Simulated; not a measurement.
We look at the energy of the reaction as written. Reaction: 2 Se (P3₁21) + Mo (bcc) → cell A. The sign is products less reactants.

Cell A: a layer of MoSe2 (P6₃/mmc), 3 atoms, hexagonal cell of 3.28 Å (9.3 Å²), symmetry P-6m2, 3.4 Å thick under 16 Å of vacuum, in-plane vectors held at the crystal's; planes from bottom to top: Se | Mo | Se; all atoms within 0.5 Å of the crystal's sites, so no reconstruction; spin state with PBE: run without spin, k-point mesh 10×10×1.
```xyz
3
Lattice="3.2771 0.0000 0.0000 -1.6386 2.8381 0.0000 0.0000 0.0000 19.1105" Properties=species:S:1:pos:R:3 pbc="T T T"
Se     0.0000     1.8921     7.8784
Mo     1.6386     0.9460     9.5552
Se     0.0000     1.8921    11.2321
```

Reference: Se (P3₁21), 3 atoms in the cell, k-point mesh 12×12×8 on the run's own vectors. Conventional cell: a = b = 4.0658 Å, c = 5.1310 Å, α = β = 90.00°, γ = 120.00°.

Reference: Mo (bcc, Im-3m), 1 atom in the cell; spin state with PBE: run without spin, k-point mesh 26×26×26 on the run's own vectors. Conventional cell: a = 3.1308 Å, b = 3.1308 Å, c = 3.1308 Å, α = 90.00°, β = 90.00°, γ = 90.00°.

All numbers come from an electronic-structure code, plane waves with PAW, the program's default PAW set, cutoff 420 eV, 500 eV for r2SCAN. The structures are at rest with PBE+D3(BJ), within the held lattices; other levels are single points on them. HSE06 runs on coarser k-point meshes, mended by the PBE difference between the two meshes. Some cells are metallic or hold partly filled levels, where a hybrid on a coarse mesh is less sure. Neutral cells; Fermi-Dirac smearing of at most 0.10 eV in the solids, energies taken to zero width. The lattices are those relaxed with PBE+D3(BJ), so at other levels the solids can be strained, which adds to the spread. A dispersion term (D3(BJ), or D4 for r2SCAN) was computed beside these levels and is taken off wherever the name lacks it. No zero-point or thermal terms. The d electrons get no Hubbard U.

**Question.** Give the value at the level r2SCAN+D4.

**Answer.** -2.12 eV, for 2 Se (P3₁21) + Mo (bcc) → cell A.

**Question.** What do the other levels give, and how wide is the spread?

**Answer.** 
```csv
Method,value (eV),less r2SCAN+D4
PBE,-2.10,0.02
PBE+D3(BJ),-1.71,0.41
r2SCAN,-2.27,-0.15
HSE06,-2.40,-0.28
```

The levels span 0.69 eV, from HSE06 (-2.40) to PBE+D3(BJ) (-1.71).
